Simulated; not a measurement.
**A computed series for Li2Se: response to strain**

The parent structure is Li₂Se in the anti-fluorite structure (space group Fm-3m, No. 225; a = 6.0063 Å). Axes: x, y, z lie along the cube axes.

Strains are applied to the cell and any free atomic positions relax; under biaxial strain the out-of-plane vector relaxes too.

Level of theory: plane-wave PAW DFT at the PBE level (unnamed code 420 eV), no SOC.

Notes on the quantities. energy relative to the base: free energy F; pressure: mean of the normal stresses, compression positive.

```csv
case,energy relative to the base,pressure,smallest direct gap
base,0 meV/atom,0.0 kbar,3.38 eV
"biaxial strain −3.00 %, plane normal [001], relaxed out of plane",+8.0 meV/atom,16.3 kbar,3.51 eV
"biaxial strain −2.50 %, plane normal [001], relaxed out of plane",+5.5 meV/atom,13.4 kbar,3.49 eV
"biaxial strain −2.00 %, plane normal [001], relaxed out of plane",+3.5 meV/atom,10.6 kbar,3.47 eV
"biaxial strain −1.50 %, plane normal [001], relaxed out of plane",+1.9 meV/atom,7.8 kbar,3.44 eV
"biaxial strain −1.00 %, plane normal [001], relaxed out of plane",+0.9 meV/atom,5.1 kbar,3.42 eV
"biaxial strain +0.50 %, plane normal [001], relaxed out of plane",+0.2 meV/atom,-2.5 kbar,3.33 eV
"biaxial strain +1.00 %, plane normal [001], relaxed out of plane",?,?,?
"biaxial strain +1.50 %, plane normal [001], relaxed out of plane",+1.9 meV/atom,-7.2 kbar,3.24 eV
"biaxial strain +3.00 %, plane normal [001], relaxed out of plane",+7.3 meV/atom,-13.8 kbar,3.10 eV
```

Q: Some entries are withheld; estimate them.

A: 
- biaxial strain +1.00 %, plane normal [001], relaxed out of plane, energy relative to the base: +0.8 meV/atom
- biaxial strain +1.00 %, plane normal [001], relaxed out of plane, pressure: -4.9 kbar
- biaxial strain +1.00 %, plane normal [001], relaxed out of plane, smallest direct gap: 3.28 eV

Stability against distortions was not tested.
